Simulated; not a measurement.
## Response to strain in CdI2

Consider CdI2 in the CdI2 type structure (space group P-3m1, No. 164; layered, stacked along the Cartesian z axis).

```yaml
crystal:
  lattice:
    - [4.15259, 0.00000, 0.00000]
    - [-2.07629, 3.59624, 0.00000]
    - [0.00000, 0.00000, 6.55351]
  atoms:
    - { symbol: Cd, position: [0.00000, 0.00000, 0.00000] }
    - { symbol: I, position: [0.66667, 0.33333, 0.26115] }
    - { symbol: I, position: [0.33333, 0.66667, 0.73885] }
```

Cartesian axes are those of the cell as printed.

Strains are applied to the cell and any free atomic positions relax; under biaxial strain the out-of-plane vector relaxes too; under stress the whole cell relaxes.

Computed with DFT with PBEsol-D3(BJ), PAW potentials and a 420 eV plane-wave cutoff, spin-orbit coupling left out, earlier PAW set.

Notes on the quantities. pressure: mean of the normal stresses, compression positive.

| change | smallest direct gap | pressure | shortest interatomic distance | band gap | gap character |
|---|---|---|---|---|---|
| base | 2.56 eV | -0.01 GPa | 2.946 Å | 2.17 eV | indirect, K–Γ (77 % along) → k = (0, 0.444, -0.400) in the run's primitive reciprocal basis |
| biaxial strain −2.12 %, plane normal [001], relaxed out of plane | 2.63 eV | 0.86 GPa | 2.929 Å | 2.02 eV | indirect, A → k = (0, 0.444, 0.400) in the run's primitive reciprocal basis |
| biaxial strain −0.58 %, plane normal [001], relaxed out of plane | 2.64 eV | 0.22 GPa | 2.941 Å | 2.15 eV | indirect, k = (0, 0.111, -0.200) in the run's primitive reciprocal basis → k = (0, 0.444, 0.400) in the run's primitive reciprocal basis |
| biaxial strain −0.57 %, plane normal [001], relaxed out of plane | 2.64 eV | 0.22 GPa | 2.941 Å | 2.15 eV | indirect, k = (0, 0.111, -0.200) in the run's primitive reciprocal basis → k = (0, 0.444, 0.400) in the run's primitive reciprocal basis |
| uniaxial strain ε_xx = −4.42 % | 2.60 eV | 1.41 GPa | 2.907 Å | 1.86 eV | indirect, A → k = (0.444, 0, 0.400) in the run's primitive reciprocal basis |
| uniaxial strain ε_xx = −1.76 % | 2.65 eV | 0.50 GPa | 2.929 Å | 2.07 eV | indirect, k = (0, 0.111, 0.200) in the run's primitive reciprocal basis → k = (0.444, 0, 0.400) in the run's primitive reciprocal basis |
| uniaxial strain ε_xx = −0.86 % | 2.60 eV | ? | ? | ? | indirect, k = (0, 0.111, 0.200) in the run's primitive reciprocal basis → k = (0.444, 0, 0.400) in the run's primitive reciprocal basis |
| uniaxial strain ε_yy = +5.33 % | 2.27 eV | -1.22 GPa | 2.949 Å | 2.16 eV | indirect, Γ–C (23 % along) → k = (0.444, 0, 0.400) in the run's primitive reciprocal basis |
| uniaxial stress, 1 GPa compression along x | 2.64 eV | – | 2.931 Å | 2.03 eV | indirect, Γ–M₂ (31 % along) → k = (0.444, 0, 0.400) in the run's primitive reciprocal basis |
| tensor shear ε_yz = +2.93 % | 2.53 eV | 0.11 GPa | 2.904 Å | 2.11 eV | indirect, A → k = (0, 0.444, -0.400) in the run's primitive reciprocal basis |

Problem. Complete the table.

Solution. 
- uniaxial strain ε_xx = −0.86 %, pressure: 0.24 GPa
- uniaxial strain ε_xx = −0.86 %, shortest interatomic distance: 2.937 Å
- uniaxial strain ε_xx = −0.86 %, band gap: 2.13 eV

Spin-orbit coupling, missing from the scalar runs, can matter with I. Beyond what the load breaks, stability against distortions was not tested. Labels are those of the standard path for the cell's own space group.
